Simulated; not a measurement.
NbSi2 with two functionals, pressure −2 GPa

Start from NbSi2 (space group P6_422, No. 181; a = 4.810 Å, c = 6.618 Å).

(Cell as relaxed with PBE.)

Levels (PAW, earlier PAW set): PBE (420 eV, without spin-orbit coupling); r2SCAN (500 eV, spin-orbit coupling left out).

Each level relaxes its own structure.

```
base                      PBE    r2SCAN
-------------------  --------  --------
volume per atom      14.74 Å³  14.56 Å³
lattice parameter a   4.810 Å   4.794 Å
band gap                 zero      zero
```

Modification: hydrostatic tension (pressure −2 GPa).

```
quantity              PBE      r2SCAN
---------------  --------  ----------
volume per atom  14.91 Å³  (withheld)
c/a ratio           1.374  (withheld)
```

Question: What does r2SCAN give?

Answer: 
- volume per atom, r2SCAN: 14.73 Å³
- c/a ratio, r2SCAN: 1.372

PBE's volume per atom lies 0.185 Å³ above r2SCAN's (1.3 %). Neither level is exact; r2SCAN is the comparison here, not a measurement.

Load acts through the strain it causes; cell and atoms are relaxed under it. No phonon test of stability was made. All final runs are without spin polarisation. An odd electron count without spin: NbSi2.
